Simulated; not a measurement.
Input for (PbTiO3)4/(SrHfO3)4 cubic perovskite (001) superlattice on SrHfO3 (PbTiO3 and SrHfO3 held in this type, which need not be the stable form; untilted, as the cell's symmetry holds it, where a distortion can lie lower; ending in P4mm with a mean c/a of 0.97, so no longer cubic):

Input:
```yaml
crystal:
  lattice:
    - [4.150377411, 0.0, 0.0]
    - [0.0, 4.150377411, 0.0]
    - [0.0, 0.0, 32.044121634]
  atoms:
    - { symbol: Pb, position: [0.0, 0.0, 0.0] }
    - { symbol: O, position: [0.5, 0.5, 0.0] }
    - { symbol: Ti, position: [0.5, 0.5, 0.0602396] }
    - { symbol: O, position: [0.5, 0.0, 0.0602396] }
    - { symbol: O, position: [0.0, 0.5, 0.0602396] }
    - { symbol: Pb, position: [0.0, 0.0, 0.1204793] }
    - { symbol: O, position: [0.5, 0.5, 0.1204793] }
    - { symbol: Ti, position: [0.5, 0.5, 0.1807189] }
    - { symbol: O, position: [0.5, 0.0, 0.1807189] }
    - { symbol: O, position: [0.0, 0.5, 0.1807189] }
    - { symbol: Pb, position: [0.0, 0.0, 0.2409586] }
    - { symbol: O, position: [0.5, 0.5, 0.2409586] }
    - { symbol: Ti, position: [0.5, 0.5, 0.3011982] }
    - { symbol: O, position: [0.5, 0.0, 0.3011982] }
    - { symbol: O, position: [0.0, 0.5, 0.3011982] }
    - { symbol: Pb, position: [0.0, 0.0, 0.3614379] }
    - { symbol: O, position: [0.5, 0.5, 0.3614379] }
    - { symbol: Ti, position: [0.5, 0.5, 0.4216775] }
    - { symbol: O, position: [0.5, 0.0, 0.4216775] }
    - { symbol: O, position: [0.0, 0.5, 0.4216775] }
    - { symbol: Sr, position: [0.0, 0.0, 0.4841775] }
    - { symbol: O, position: [0.5, 0.5, 0.4841775] }
    - { symbol: Hf, position: [0.5, 0.5, 0.5489379] }
    - { symbol: O, position: [0.5, 0.0, 0.5489379] }
    - { symbol: O, position: [0.0, 0.5, 0.5489379] }
    - { symbol: Sr, position: [0.0, 0.0, 0.6136982] }
    - { symbol: O, position: [0.5, 0.5, 0.6136982] }
    - { symbol: Hf, position: [0.5, 0.5, 0.6784586] }
    - { symbol: O, position: [0.5, 0.0, 0.6784586] }
    - { symbol: O, position: [0.0, 0.5, 0.6784586] }
    - { symbol: Sr, position: [0.0, 0.0, 0.7432189] }
    - { symbol: O, position: [0.5, 0.5, 0.7432189] }
    - { symbol: Hf, position: [0.5, 0.5, 0.8079793] }
    - { symbol: O, position: [0.5, 0.0, 0.8079793] }
    - { symbol: O, position: [0.0, 0.5, 0.8079793] }
    - { symbol: Sr, position: [0.0, 0.0, 0.8727396] }
    - { symbol: O, position: [0.5, 0.5, 0.8727396] }
    - { symbol: Hf, position: [0.5, 0.5, 0.9375] }
    - { symbol: O, position: [0.5, 0.0, 0.9375] }
    - { symbol: O, position: [0.0, 0.5, 0.9375] }
basis:
  ecutwfc: 420
  ecutrho_ratio: 4
  xc_grid: 2
kpoints:
  mp_grid: { grid: [6, 6, 1] }
hamiltonian:
  xc: pbe
  dispersion: none
  pseudopotentials: { kind: paw }
scf:
  n_extra_bands: 26
  occupations: { method: fermi_dirac, width: 0.01 }
output:
  forces: true
  stress: true
  eigenstates:
    kpoints:
      - [0, 0, 0]
      - [0, 0, 0.5]
      - [0.5, 0.5, 0]
      - [0.5, 0, 0]
      - [0, 0.5, 0]
    e_range: [-4.0, 6.0]
    localisation: true
relax:
  f_tol: 0.02
  max_steps: 60
  cell: { fix: [a, b, angles], stress_tol: 0.08 }
```

All values below come from PBE (plane waves to 420 eV, PAW). Scalar-relativistic, without spin–orbit coupling; the runs are not spin-polarised. Its k-point mesh 6×6×1, Fermi–Dirac width 0.01 eV.

Task: Write the closing report of this run, without the band table and long remarks, to eight decimals at most.

Result: 
```
SCF converged after 6 iterations
Free energy (F): -148356.613011 eV
Harris-Foulkes:  -148356.613011 eV  (|F-HF|=1.40e-9)
Internal energy: -148356.613011 eV  (E = F + TS)
E sigma→0 (E₀):  -148356.613011 eV
Fermi energy:    10.686519 eV
--- Per-component energies (eV) ---
  E_band       = -1482.566444
  E_kinetic    = 9078.040566
  E_local      = -49308.589227  (includes V_loc(G=0)·N_el)
  E_nonlocal   = -1602.932963
  E_hartree    = 21325.879605
  E_xc         = -4947.468391
  E_vxc        = -5001.865958  (∫ρ·V_xc dr)
  E_paw        = -88064.941579  (= ΣΔE_a)
  E_vpaw       = 2700.962455  (= ΣTr[D̂ρ^β])
  E_aug_tail   = 0.059263  (compensation charges beyond the density's cutoff)
  E_ewald      = -34836.660284
  E_smearing   = 0.000000  (= −TS)
  E_closure    = 0.000000  (closes the sum)
  Σ components = -148356.613011   (vs F -148356.613011, Δ=0.00e0)
--- Forces (eV/Å), atoms counted from 1 ---
  atom   1  Pb     0.00000000     0.00000000     0.00117343
  atom   2  O      0.00000000    0.00000000     0.00382985
  atom   3  Ti     0.00000000     0.00000000     0.00054128
  atom   4  O      0.00000000     0.00000000    -0.00088929
  atom   5  O     0.00000000    0.00000000    -0.00088929
  atom   6  Pb     0.00000000    0.00000000     0.00020556
  atom   7  O     0.00000000     0.00000000    -0.00016845
  atom   8  Ti     0.00000000    0.00000000     0.00085560
  atom   9  O      0.00000000     0.00000000    -0.00057597
  atom  10  O     0.00000000     0.00000000    -0.00057597
  atom  11  Pb     0.00000000    0.00000000     0.00127734
  atom  12  O     0.00000000     0.00000000    -0.00177385
  atom  13  Ti     0.00000000     0.00000000     0.00141625
  atom  14  O      0.00000000    0.00000000    -0.00079486
  atom  15  O     0.00000000     0.00000000    -0.00079486
  atom  16  Pb     0.00000000     0.00000000     0.00072717
  atom  17  O      0.00000000    0.00000000     0.00077672
  atom  18  Ti     0.00000000    0.00000000     0.00217474
  atom  19  O      0.00000000     0.00000000    -0.00122547
  atom  20  O     0.00000000    0.00000000    -0.00122547
  atom  21  Sr    0.00000000    0.00000000    -0.00074469
  atom  22  O     0.00000000    0.00000000    -0.00199305
  atom  23  Hf     0.00000000    0.00000000     0.00319596
  atom  24  O     0.00000000     0.00000000    -0.00117845
  atom  25  O      0.00000000     0.00000000    -0.00117845
  atom  26  Sr     0.00000000    0.00000000     0.00372246
  atom  27  O     0.00000000     0.00000000    -0.00456363
  atom  28  Hf     0.00000000    0.00000000     0.00202709
  atom  29  O     0.00000000    0.00000000    -0.00170566
  atom  30  O      0.00000000    0.00000000    -0.00170566
  atom  31  Sr    0.00000000     0.00000000    -0.00376483
  atom  32  O      0.00000000    0.00000000     0.00516912
  atom  33  Hf     0.00000000     0.00000000     0.00272287
  atom  34  O     0.00000000    0.00000000    -0.00152082
  atom  35  O      0.00000000    0.00000000    -0.00152082
  atom  36  Sr     0.00000000    0.00000000     0.00093377
  atom  37  O     0.00000000     0.00000000    -0.00035351
  atom  38  Hf    0.00000000     0.00000000    -0.00018488
  atom  39  O     0.00000000    0.00000000    -0.00072200
  atom  40  O      0.00000000    0.00000000    -0.00072200
  max |Σ_I F_I| component: 2.27e-5 eV/Å
--- Stress (GPa, compression-positive) ---
       -5.917715       0.000000      0.000000
        0.000000      -5.917715       0.000000
       0.000000       0.000000      -0.005507
  P = ⅓ Tr σ = -3.9470 GPa (-39.470 kbar)
--- Relaxed structure (20 steps of the walk, 17 accepted, 2 SCFs on fresh bases) ---
  F+E_penalty+E_count = -148356.61301083 eV   max|allowed force component| = 5.170e-3 eV/Å   (the final SCF, on the basis selected at the relaxed cell)
  cell:  # Å, volume = 556.2482 Å³
    - [4.15037741, 0.0, 0.0]
    - [0.0, 4.15037741, 0.0]
    - [0.0, 0.0, 32.29188712]
  atoms:
    - { symbol: Pb, position: [0.0, 0.0, 0.01157995] }
    - { symbol: O, position: [0.5, 0.5, 0.00186881] }
    - { symbol: Ti, position: [0.5, 0.5, 0.06304797] }
    - { symbol: O, position: [0.5, 0.0, 0.06015423] }
    - { symbol: O, position: [0.0, 0.5, 0.06015423] }
    - { symbol: Pb, position: [0.0, 0.0, 0.12977419] }
    - { symbol: O, position: [0.5, 0.5, 0.12106130] }
    - { symbol: Ti, position: [0.5, 0.5, 0.18333029] }
    - { symbol: O, position: [0.5, 0.0, 0.17994806] }
    - { symbol: O, position: [0.0, 0.5, 0.17994806] }
    - { symbol: Pb, position: [0.0, 0.0, 0.24871641] }
    - { symbol: O, position: [0.5, 0.5, 0.24073077] }
    - { symbol: Ti, position: [0.5, 0.5, 0.30342024] }
    - { symbol: O, position: [0.5, 0.0, 0.29979551] }
    - { symbol: O, position: [0.0, 0.5, 0.29979551] }
    - { symbol: Pb, position: [0.0, 0.0, 0.36790785] }
    - { symbol: O, position: [0.5, 0.5, 0.36044456] }
    - { symbol: Ti, position: [0.5, 0.5, 0.42393806] }
    - { symbol: O, position: [0.5, 0.0, 0.42088856] }
    - { symbol: O, position: [0.0, 0.5, 0.42088856] }
    - { symbol: Sr, position: [0.0, 0.0, 0.48689178] }
    - { symbol: O, position: [0.5, 0.5, 0.47982024] }
    - { symbol: Hf, position: [0.5, 0.5, 0.54846934] }
    - { symbol: O, position: [0.5, 0.0, 0.54135035] }
    - { symbol: O, position: [0.0, 0.5, 0.54135035] }
    - { symbol: Sr, position: [0.0, 0.0, 0.61974630] }
    - { symbol: O, position: [0.5, 0.5, 0.61011919] }
    - { symbol: Hf, position: [0.5, 0.5, 0.67845067] }
    - { symbol: O, position: [0.5, 0.0, 0.67195960] }
    - { symbol: O, position: [0.0, 0.5, 0.67195960] }
    - { symbol: Sr, position: [0.0, 0.0, 0.75041667] }
    - { symbol: O, position: [0.5, 0.5, 0.74036978] }
    - { symbol: Hf, position: [0.5, 0.5, 0.80868125] }
    - { symbol: O, position: [0.5, 0.0, 0.80227965] }
    - { symbol: O, position: [0.0, 0.5, 0.80227965] }
    - { symbol: Sr, position: [0.0, 0.0, 0.88068347] }
    - { symbol: O, position: [0.5, 0.5, 0.87065991] }
    - { symbol: Hf, position: [0.5, 0.5, 0.93827429] }
    - { symbol: O, position: [0.5, 0.0, 0.93119740] }
    - { symbol: O, position: [0.0, 0.5, 0.93119740] }
```

Cost: very roughly 60 core-minutes.
